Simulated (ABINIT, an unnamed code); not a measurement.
An ABINIT input for a self-consistent single point of YP (Fm-3m, 2 atoms in the cell) (DFT, LDA (PW92), plane waves, norm-conserving pseudopotentials (PseudoDojo nc-sr-04 LDA standard)):

```
# YP, PseudoDojo nc-sr-04 LDA standard
pp_dirpath "./"
pseudos "Y.upf, P.upf"
acell 7.4398827600 7.4398827600 7.4398827600
rprim
        -0.0000000000    0.7071067812    0.7071067812
         0.7071067812   -0.0000000000    0.7071067812
         0.7071067812    0.7071067812   -0.0000000000
natom 2
ntypat 2
znucl 39 15
typat 1 2
xred
         0.0000000000    0.0000000000    0.0000000000
         0.5000000000    0.5000000000    0.5000000000
ecut 36 Ha
ixc 7
occopt 7
tsmear 0.272 eV
nband 13
kptopt 1
ngkpt 13 13 13
nshiftk 1
shiftk 0 0 0
nstep 100
tolvrs 1.0e-11
prtwf 0
prtden 0
prtvol 1
```

Task: Translate this input to the unnamed code.

Result: This is the input that was run; spellings and numerical settings could be chosen otherwise.

Unnamed-code input:
```yaml
crystal:
  lattice:
    - [0.00000000, 2.78389100, 2.78389100]
    - [2.78389100, 0.00000000, 2.78389100]
    - [2.78389100, 2.78389100, 0.00000000]
  atoms:
    - { symbol: Y, position: [0.00000000, 0.00000000, 0.00000000] }
    - { symbol: P, position: [0.50000000, 0.50000000, 0.50000000] }
kpoints:
  mp_grid: { grid: [13, 13, 13] }
hamiltonian:
  xc: lda
  pseudopotentials: { paw: { folder: ./paw }, kind: paw }
scf:
  occupations: { method: gaussian, width: 0.272 }
output:
  forces: true
  eigenvalues: true
  stress: true
```

Basis, cutoffs, solver keys and any potentials are the target program's own. This input uses DFT, LDA (PW92), plane waves, PAW files made with PBE. LDA parametrisations can differ slightly between programs. Both were run: pressure -0.56 GPa in ABINIT and -0.47 in the unnamed code. The unnamed code's pressure is the one without its finite-basis correction.

On ABINIT: the starting cell comes from a database of computed structures (which also holds hypothetical and non-ambient phases and stackings), without a prior relaxation at this level. For this run, on top of that: lattice scaled by 0.98.

On the unnamed code: the starting cell comes from a database of computed structures (which also holds hypothetical and non-ambient phases and stackings), without a prior relaxation at this level. For this run, on top of that: lattice scaled by 0.98.
